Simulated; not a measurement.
Here is the system:

```
BaTiO3
1.0
    3.94984     0.00000     0.00000
    0.00000     2.82848     2.83873
    0.00000    -2.82848     2.83873
Ba Ti O
1 1 3
Direct
  0.00000   0.00365   0.00365
  0.50000   0.51645   0.51645
  0.50000   0.98141   0.49034
  0.50000   0.49034   0.98141
  0.00000   0.48804   0.48804
```

Calculation: PBEsol, rigid bands (plane waves, PAW, scalar-relativistic). How the cell was made: cell and atoms relaxed with PBEsol.

**Question.** What conductivity effective mass do dilute electrons have at 300 K?

**Answer.** 0.55 (x), 1.45 (y), 1.08 (z) mₑ.

**Question.** Predict the hole conductivity mass (n e² τ/σ) at 300 K, by direction if it differs.

**Answer.** 1.16 (x), 2.6 (y), 2.4 (z) mₑ.

**Question.** And the band gap?

**Answer.** 2.15 eV at this level; semilocal functionals usually fall short of the measured gap.

Rigid bands, one relaxation time for all states, no polarons. Spin-orbit coupling is left out; where it splits the top of the valence band it changes the hole mass and lowers the gap by about a third of the splitting.

BaTiO3 (Amm2) is not the form stable at room temperature and pressure; it is a metastable, high-pressure, high- or low-temperature or hypothetical form.
